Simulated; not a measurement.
A 16-atom cell of (Al,Ga)As started in the zinc blende structure, site fractions Al 0.625, Ga 0.375, short-range order -0.24 in the first shell of the mixed sites (0 is random, a negative value favours unlike neighbours), space group I-4m2 at the end, an ordered arrangement that its symmetry holds. The mixed sublattice has 8 sites.

The mixing enthalpy is taken against the end members in the zinc blende type, relaxed in the same cell and mesh.

These are PBE (plane waves to 420 eV, PAW) values and carry that method's errors. Scalar-relativistic, without spin–orbit coupling; PBE gaps are too small against experiment. Its k-point mesh 4×4×4, Fermi–Dirac width 0.01 eV.

```
cell       energy at zero smearing (eV)
---------  ----------------------------
AlAs                         -43156.916
GaAs                         -69118.845
Al5Ga3As8                    -52892.590
```

Problem. Work out the mixing enthalpy per mixed site and the interaction parameter Ω of a regular solution.

Solution. With x = 3/8 of the second end member, ΔH = [-52892.590 − 5/8 × (-43156.916) − 3/8 × (-69118.845)] / 8 = 6 meV against the separate end members. Ω = ΔH / x(1 − x) = 26 meV.
